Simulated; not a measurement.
**SiC: response to strain**

Consider SiC in the zinc blende structure (space group F-43m, No. 216; a = 4.3563 Å).

Strains are applied to the cell and any free atomic positions relax.

Computed with r2SCAN (plane waves to 500 eV, PAW, no spin-orbit coupling).

Candidates:
(a) isotropic strain −2.50 %
(b) isotropic strain −1.50 %
(c) isotropic strain −2.00 %
(d) isotropic strain −1.00 %
(e) isotropic strain −3.00 %

Notes on the quantities. energy relative to the base: free energy F.

Question: Order them by energy relative to the base, lowest first.

Answer: (d) isotropic strain −1.00 % (+6.8 meV/atom), (b) isotropic strain −1.50 % (+15 meV/atom), (c) isotropic strain −2.00 % (+28 meV/atom), (a) isotropic strain −2.50 % (+44 meV/atom), (e) isotropic strain −3.00 % (+65 meV/atom)

No phonon test of stability was made.

The program is a code for electronic structure.
